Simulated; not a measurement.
## Pressure series in CuNi3N

Take CuNi3N in the anti-perovskite structure (space group Pm-3m, No. 221; a = 3.684 Å; non-magnetic; a cell from a computed database, its experimental status unchecked) as the base.

Cell and atoms are relaxed at each pressure.

Level of theory: PBEsol (PAW, without spin-orbit coupling).

```tsv
P (GPa)	V (Å³/atom)
-1.99	10.091
-0.99	10.046
0.30	9.989
0.70	9.972
1.50	9.939
3.00	9.877
5.00	9.798
7.48	9.704
9.98	9.615
```

Q: Fit a third-order Birch–Murnaghan equation of state.

A: Least squares on P(V) = (3B₀/2)[(V₀/V)^(7/3) − (V₀/V)^(5/3)]·[1 + (3/4)(B₀′ − 4)((V₀/V)^(2/3) − 1)] gives V₀ = 10.00 Å³/atom, B₀ = 230 GPa and B₀′ = 4.7.

Load acts through the strain it causes; cell and atoms are relaxed under it. Whether these cells are dynamically stable was not tested. Competing high-pressure phases were not computed. Starting moments died away, wholly or in part, for the base; another magnetic solution may exist. The final runs are not spin-polarised.
